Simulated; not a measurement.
Ru is taken in the hexagonal space group P6₃/mmc (No. 194), the hcp (Mg type) structure, Pearson symbol hP2. Conventional cell: a = 2.692 Å, b = 2.692 Å, c = 4.246 Å, α = 90.00°, β = 90.00°, γ = 120.00°. Ru on 2c sees 12 Ru at 2.631–2.692 Å (anticuboctahedral). (Neighbours: up to the widest gap in distance over summed covalent radii, below 1.35, at either atom.)

Ru (P6_3/mmc), PBEsol, DFPT electron-phonon coupling, linearised Boltzmann equation (plane waves, PAW, scalar-relativistic): the phonon-limited resistivity at 300 K is 6.71 μΩ·cm (x, the basal plane), 6.71 μΩ·cm (y, the basal plane), 5.12 μΩ·cm (z, c). Third figures are kept for the arithmetic.

Task: How anisotropic is it, and between which bounds lies a dense polycrystal with random grains and no boundary scattering?

Result: Largest over smallest: 1.31. Upper bound, grains in series: (6.71 + 6.71 + 5.12)/3 = 6.2 μΩ·cm. Lower bound, grains side by side: 3/Σ(1/ρ) = 6.1 μΩ·cm. The best single-crystal direction lies 16 % under the lower bound.

Task: The current-weighted mean free path is 9.32 nm along x and 8.83 nm along z. How does ρ₀ℓ differ between these directions?

Result: x: 6.71 × 9.32 = 6.3×10⁻¹⁶ Ω·m²; z: 5.12 × 8.83 = 4.5×10⁻¹⁶ Ω·m², a ratio of 1.38. The size effect in a wire also hangs on the velocities towards its walls, so the isotropic formulas don't carry over to this crystal.

A metal at this level (no band gap). Only scattering by harmonic phonons is included (no impurities, grain boundaries, electron-electron scattering or thermal expansion). Spin-orbit coupling is left out. Halving the electron mesh (36x36x20) moves the resistivity by up to 5 % at 300 K, the mean free path by up to 4 %. Smearing 0.20 eV; phonons on a 6x6x3 q mesh, which this run doesn't test.
